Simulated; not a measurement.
The starting structures come from a database of crystals and need not be the phases stable at ambient conditions.

By LDA and PBEsol, the system below comes out a metal.

```
Al2Cu
1.0
    2.89131     0.00000     0.00000
    0.00000     5.80560     0.00000
    0.00000     2.90280     2.90280
Al Cu
2 1
Direct
  0.50000   0.50000   0.50000
  0.50000   0.00000   0.50000
  0.00000   0.00000   0.00000
```

Space group of this cell: P4/mmm. The cell is taken as given; by PBEsol its mean pressure is -2.4 GPa.

The current runs along the normal of the first two printed vectors, the (110) plane. All runs by the program, plane waves and PAW, without spin-orbit coupling; the base is PBEsol.

```
run                                                      mean pressure (GPa)  G/A, both spins (10¹⁵ S/m²)
-------------------------------------------------------  -------------------  ---------------------------
base                                                                    -2.4                         0.76
all lengths scaled by 0.98                                               3.8                         0.76
all lengths scaled by 1.02                                              -6.9                         0.78
lda in place of pbesol                                                  -5.1                         0.78
lengths across the current scaled by 0.98, ions clamped                  1.5                         0.76
lengths across the current scaled by 1.02, ions clamped                 -5.5                         0.77
lengths along the current scaled by 0.97, ions clamped                   0.6                         0.78
lengths along the current scaled by 1.03, ions clamped                  -4.7                          [?]
```

Task: Fill in the missing entries.

Result: 
- lengths along the current scaled by 1.03, ions clamped, G/A, both spins (10¹⁵ S/m²): 0.79
